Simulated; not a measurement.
Start of a relaxation of TiSe2 on CaF2-ML (TiSe2 octahedral (1T); CaF2-ML a predicted or substrate-bound sheet, here free; layers strained to one cell):

```yaml
crystal:
  lattice:
    - [3.59184, 0.00000, 0.00000]
    - [-1.79592, 3.11062, 0.00000]
    - [0.00000, 0.00000, 26.10000]
  atoms:
    - { symbol: F, position: [0.66667, 0.33333, 0.34483] }
    - { symbol: Ca, position: [0.00000, 0.00000, 0.38123] }
    - { symbol: F, position: [0.33333, 0.66667, 0.41762] }
    - { symbol: Se, position: [0.00000, 0.00000, 0.53640] }
    - { symbol: Ti, position: [0.66667, 0.33333, 0.59579] }
    - { symbol: Se, position: [0.33333, 0.66667, 0.65517] }
```

All values below come from PBE (plane waves to 420 eV, PAW). No spin–orbit coupling; the runs are not spin-polarised. Its k-point mesh 15×15×1, Fermi–Dirac width 0.05 eV. A dipole correction is on.

Without a dispersion term the force test is met over a range of spacings. Held fixed: the whole cell; free forces relaxed under 0.012 eV/Å.

Question: What does it relax into, and how much energy is released?

Answer: The energy falls by 0.011 eV, and the end has space group P3m1, which the start had and the run cannot lower; the largest move of an atom within the cell is 0.194 Å (Se4).

```yaml
crystal:
  lattice:
    - [3.59184, 0.00000, 0.00000]
    - [-1.79592, 3.11062, 0.00000]
    - [0.00000, 0.00000, 26.10000]
  atoms:
    - { symbol: F, position: [0.66667, 0.33333, 0.33773] }
    - { symbol: Ca, position: [0.00000, 0.00000, 0.37469] }
    - { symbol: F, position: [0.33333, 0.66667, 0.41162] }
    - { symbol: Se, position: [0.00000, 0.00000, 0.54383] }
    - { symbol: Ti, position: [0.66667, 0.33333, 0.60233] }
    - { symbol: Se, position: [0.33333, 0.66667, 0.66084] }
```
